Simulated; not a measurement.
Start of a relaxation of CoSi (1 1 1) on wurtzite AlN (0 0 1) (film strained to the substrate, started from cuts of the bulks and a machine-learned relaxation; slabs Al24N24 and Co16Si16, both stoichiometric), prepared with a machine-learned potential:

```yaml
crystal:
  lattice:
    - [6.26051, 0.00000, -0.02431]
    - [3.13025, 5.42176, -0.01446]
    - [0.41805, -0.91217, 26.30465]
  atoms:
    - { symbol: Al, position: [0.14958, 0.14614, 0.05674] }
    - { symbol: Al, position: [0.65500, 0.15390, 0.05790] }
    - { symbol: Al, position: [0.17009, 0.64592, 0.05631] }
    - { symbol: Al, position: [0.64899, 0.66886, 0.05692] }
    - { symbol: Al, position: [0.30806, 0.33514, 0.15332] }
    - { symbol: Al, position: [0.80765, 0.33955, 0.15332] }
    - { symbol: Al, position: [0.30958, 0.83605, 0.15142] }
    - { symbol: Al, position: [0.81264, 0.83537, 0.15338] }
    - { symbol: N, position: [0.14163, 0.16904, 0.13013] }
    - { symbol: N, position: [0.64569, 0.16593, 0.13007] }
    - { symbol: N, position: [0.14706, 0.66158, 0.12990] }
    - { symbol: N, position: [0.64913, 0.66739, 0.13022] }
    - { symbol: N, position: [0.32890, 0.29881, 0.03432] }
    - { symbol: N, position: [0.80852, 0.32994, 0.03545] }
    - { symbol: N, position: [0.32515, 0.81722, 0.04136] }
    - { symbol: N, position: [0.83859, 0.82099, 0.03470] }
    - { symbol: Al, position: [0.13019, 0.18470, 0.24771] }
    - { symbol: Al, position: [0.63022, 0.18566, 0.24807] }
    - { symbol: Al, position: [0.13121, 0.68547, 0.24806] }
    - { symbol: Al, position: [0.62935, 0.68665, 0.24796] }
    - { symbol: Al, position: [0.28617, 0.36477, 0.34253] }
    - { symbol: Al, position: [0.78552, 0.36525, 0.34240] }
    - { symbol: Al, position: [0.28430, 0.86781, 0.34271] }
    - { symbol: Al, position: [0.78439, 0.86736, 0.34270] }
    - { symbol: N, position: [0.12138, 0.19608, 0.32046] }
    - { symbol: N, position: [0.62151, 0.19579, 0.32060] }
    - { symbol: N, position: [0.12144, 0.69616, 0.32117] }
    - { symbol: N, position: [0.62073, 0.69660, 0.32103] }
    - { symbol: N, position: [0.29994, 0.34810, 0.22558] }
    - { symbol: N, position: [0.79892, 0.34946, 0.22558] }
    - { symbol: N, position: [0.30006, 0.84812, 0.22469] }
    - { symbol: N, position: [0.80084, 0.84849, 0.22567] }
    - { symbol: Al, position: [0.10518, 0.21648, 0.43872] }
    - { symbol: Al, position: [0.60793, 0.21313, 0.43950] }
    - { symbol: Al, position: [0.10848, 0.70810, 0.43620] }
    - { symbol: Al, position: [0.60822, 0.70783, 0.43651] }
    - { symbol: Al, position: [0.27115, 0.38671, 0.54274] }
    - { symbol: Al, position: [0.77005, 0.38858, 0.54709] }
    - { symbol: Al, position: [0.25702, 0.89118, 0.52753] }
    - { symbol: Al, position: [0.76953, 0.87021, 0.53041] }
    - { symbol: N, position: [0.10054, 0.22472, 0.51255] }
    - { symbol: N, position: [0.60561, 0.21418, 0.51407] }
    - { symbol: N, position: [0.10467, 0.70759, 0.50849] }
    - { symbol: N, position: [0.59746, 0.71133, 0.50856] }
    - { symbol: N, position: [0.28002, 0.37167, 0.41544] }
    - { symbol: N, position: [0.77804, 0.37211, 0.41521] }
    - { symbol: N, position: [0.27447, 0.87807, 0.41588] }
    - { symbol: N, position: [0.77524, 0.87637, 0.41598] }
    - { symbol: Co, position: [0.25996, 0.45638, 0.63831] }
    - { symbol: Co, position: [0.05842, 0.15829, 0.63868] }
    - { symbol: Co, position: [0.76738, 0.65780, 0.63560] }
    - { symbol: Co, position: [0.68934, 0.11374, 0.60296] }
    - { symbol: Si, position: [0.45903, 0.05813, 0.66334] }
    - { symbol: Si, position: [0.65224, 0.37309, 0.66661] }
    - { symbol: Si, position: [0.96161, 0.86542, 0.66252] }
    - { symbol: Si, position: [0.37609, 0.74076, 0.61277] }
    - { symbol: Co, position: [0.91876, 0.13219, 0.73543] }
    - { symbol: Co, position: [0.71022, 0.84479, 0.73450] }
    - { symbol: Co, position: [0.42137, 0.34227, 0.73548] }
    - { symbol: Co, position: [0.35406, 0.77046, 0.69916] }
    - { symbol: Si, position: [0.11563, 0.73461, 0.76368] }
    - { symbol: Si, position: [0.30401, 0.05009, 0.76385] }
    - { symbol: Si, position: [0.61919, 0.54790, 0.76434] }
    - { symbol: Si, position: [0.01853, 0.43706, 0.70166] }
    - { symbol: Co, position: [0.57458, 0.81577, 0.83190] }
    - { symbol: Co, position: [0.36890, 0.52144, 0.83181] }
    - { symbol: Co, position: [0.07313, 0.02147, 0.83174] }
    - { symbol: Co, position: [0.00941, 0.44793, 0.78990] }
    - { symbol: Si, position: [0.77070, 0.41320, 0.86141] }
    - { symbol: Si, position: [0.95704, 0.73386, 0.86037] }
    - { symbol: Si, position: [0.27917, 0.22335, 0.86012] }
    - { symbol: Si, position: [0.67521, 0.11540, 0.80156] }
    - { symbol: Co, position: [0.21229, 0.51254, 0.92299] }
    - { symbol: Co, position: [0.04697, 0.19320, 0.92394] }
    - { symbol: Co, position: [0.72541, 0.69161, 0.92440] }
    - { symbol: Co, position: [0.66496, 0.13152, 0.89430] }
    - { symbol: Si, position: [0.38614, 0.16812, 0.96435] }
    - { symbol: Si, position: [0.69915, 0.38415, 0.96697] }
    - { symbol: Si, position: [0.91029, 0.86272, 0.96489] }
    - { symbol: Si, position: [0.33196, 0.79297, 0.90187] }
```

Computed with PBE (plane waves to 420 eV, PAW). No spin–orbit coupling; the runs are not spin-polarised. Its k-point mesh 5×5×1, Fermi–Dirac width 0.05 eV.

Held fixed: cell quantities a, b, gamma; free forces relaxed under 0.04 eV/Å.

Question: What does it relax into, and how much energy is released?

Answer: The energy falls by 1.413 eV, and the end has space group P1.

```yaml
crystal:
  lattice:
    - [6.26021, 0.00023, -0.06596]
    - [3.13057, 5.42152, 0.02941]
    - [0.24401, -0.59806, 26.55917]
  atoms:
    - { symbol: Al, position: [0.14135, 0.14853, 0.06098] }
    - { symbol: Al, position: [0.64933, 0.15717, 0.06133] }
    - { symbol: Al, position: [0.16547, 0.64942, 0.06093] }
    - { symbol: Al, position: [0.64067, 0.67383, 0.06097] }
    - { symbol: Al, position: [0.31249, 0.32663, 0.15591] }
    - { symbol: Al, position: [0.81183, 0.33280, 0.15590] }
    - { symbol: Al, position: [0.31420, 0.82864, 0.15298] }
    - { symbol: Al, position: [0.81802, 0.82720, 0.15595] }
    - { symbol: N, position: [0.14118, 0.16590, 0.13317] }
    - { symbol: N, position: [0.64793, 0.16092, 0.13264] }
    - { symbol: N, position: [0.14965, 0.65422, 0.13316] }
    - { symbol: N, position: [0.65287, 0.66288, 0.13318] }
    - { symbol: N, position: [0.31777, 0.30464, 0.03770] }
    - { symbol: N, position: [0.79854, 0.33924, 0.03780] }
    - { symbol: N, position: [0.31624, 0.82286, 0.04464] }
    - { symbol: N, position: [0.83279, 0.82413, 0.03765] }
    - { symbol: Al, position: [0.14567, 0.16562, 0.24952] }
    - { symbol: Al, position: [0.64572, 0.16704, 0.24981] }
    - { symbol: Al, position: [0.14722, 0.66697, 0.24960] }
    - { symbol: Al, position: [0.64430, 0.66841, 0.24958] }
    - { symbol: Al, position: [0.31237, 0.33743, 0.34390] }
    - { symbol: Al, position: [0.81001, 0.33729, 0.34392] }
    - { symbol: Al, position: [0.31051, 0.83892, 0.34447] }
    - { symbol: Al, position: [0.80964, 0.84027, 0.34390] }
    - { symbol: N, position: [0.14449, 0.17027, 0.32179] }
    - { symbol: N, position: [0.64441, 0.17060, 0.32133] }
    - { symbol: N, position: [0.14481, 0.67080, 0.32193] }
    - { symbol: N, position: [0.64396, 0.67087, 0.32191] }
    - { symbol: N, position: [0.31324, 0.33127, 0.22765] }
    - { symbol: N, position: [0.81151, 0.33344, 0.22764] }
    - { symbol: N, position: [0.31288, 0.83240, 0.22632] }
    - { symbol: N, position: [0.81377, 0.83286, 0.22769] }
    - { symbol: Al, position: [0.14038, 0.18192, 0.43802] }
    - { symbol: Al, position: [0.64185, 0.17675, 0.44113] }
    - { symbol: Al, position: [0.13958, 0.67483, 0.43735] }
    - { symbol: Al, position: [0.64688, 0.67278, 0.43740] }
    - { symbol: Al, position: [0.29395, 0.35934, 0.53822] }
    - { symbol: Al, position: [0.81604, 0.35049, 0.53815] }
    - { symbol: Al, position: [0.30646, 0.84997, 0.52398] }
    - { symbol: Al, position: [0.81245, 0.83281, 0.53550] }
    - { symbol: N, position: [0.14042, 0.18753, 0.50958] }
    - { symbol: N, position: [0.64061, 0.18025, 0.51553] }
    - { symbol: N, position: [0.13606, 0.67942, 0.50842] }
    - { symbol: N, position: [0.64721, 0.67269, 0.50870] }
    - { symbol: N, position: [0.31280, 0.34070, 0.41585] }
    - { symbol: N, position: [0.80851, 0.33907, 0.41590] }
    - { symbol: N, position: [0.30911, 0.84289, 0.41701] }
    - { symbol: N, position: [0.80678, 0.84547, 0.41587] }
    - { symbol: Co, position: [0.21537, 0.49523, 0.63653] }
    - { symbol: Co, position: [0.01821, 0.20928, 0.63565] }
    - { symbol: Co, position: [0.73265, 0.69180, 0.63457] }
    - { symbol: Co, position: [0.64485, 0.16230, 0.59687] }
    - { symbol: Si, position: [0.43050, 0.08879, 0.65909] }
    - { symbol: Si, position: [0.61162, 0.40562, 0.66331] }
    - { symbol: Si, position: [0.92052, 0.91189, 0.65821] }
    - { symbol: Si, position: [0.32688, 0.78156, 0.61155] }
    - { symbol: Co, position: [0.88952, 0.15979, 0.73119] }
    - { symbol: Co, position: [0.67303, 0.88076, 0.73063] }
    - { symbol: Co, position: [0.39256, 0.37708, 0.73199] }
    - { symbol: Co, position: [0.31854, 0.80501, 0.69404] }
    - { symbol: Si, position: [0.08578, 0.76466, 0.76026] }
    - { symbol: Si, position: [0.27553, 0.08109, 0.76045] }
    - { symbol: Si, position: [0.59110, 0.57740, 0.76073] }
    - { symbol: Si, position: [0.98561, 0.47068, 0.69990] }
    - { symbol: Co, position: [0.55833, 0.83805, 0.82720] }
    - { symbol: Co, position: [0.34371, 0.54257, 0.82727] }
    - { symbol: Co, position: [0.04765, 0.05289, 0.82738] }
    - { symbol: Co, position: [0.98358, 0.47548, 0.78544] }
    - { symbol: Si, position: [0.74537, 0.42262, 0.85694] }
    - { symbol: Si, position: [0.92580, 0.77377, 0.85653] }
    - { symbol: Si, position: [0.27831, 0.24157, 0.85649] }
    - { symbol: Si, position: [0.65100, 0.14212, 0.79857] }
    - { symbol: Co, position: [0.19489, 0.54663, 0.91797] }
    - { symbol: Co, position: [0.04836, 0.20666, 0.91823] }
    - { symbol: Co, position: [0.70574, 0.69707, 0.91818] }
    - { symbol: Co, position: [0.65153, 0.15157, 0.92137] }
    - { symbol: Si, position: [0.32147, 0.24470, 0.97069] }
    - { symbol: Si, position: [0.74224, 0.39121, 0.97082] }
    - { symbol: Si, position: [0.88721, 0.82363, 0.97055] }
    - { symbol: Si, position: [0.31581, 0.81494, 0.89757] }
```
